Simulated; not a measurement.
Start from BeSe in the zinc blende structure (space group F-43m, No. 216; a = 5.178 Å). Axes: x, y, z lie along the cube axes.

Computed with plane-wave PAW DFT at the PBE level (unnamed code 420 eV), without spin-orbit coupling.

Base values:

* **Valley order**: X along ⟨100⟩ 2.67 eV

The change: biaxial strain −1.21 %, plane normal [001], relaxed out of plane (Cartesian); in-plane vectors clamped, the third vector and the atoms free.

### Question
Estimate the effect on the valley order.

### Answer
The valley order (the lowest conduction-band minima on the path, energy above the VBM, named in the base's zone) changes from X along ⟨100⟩ 2.67 eV to X along [010] 2.55 eV; X along [001] 2.70 eV.

### Question
What does the calculation give for the energy relative to the base after the change?

### Answer
The energy grows by 2.3 meV/atom.

### Question
What happens to the out-of-plane strain?

### Answer
The out-of-plane strain comes out as +0.92 %.

The levels and masses belong to the bands next to the band gap. Whether these cells are dynamically stable was not tested.
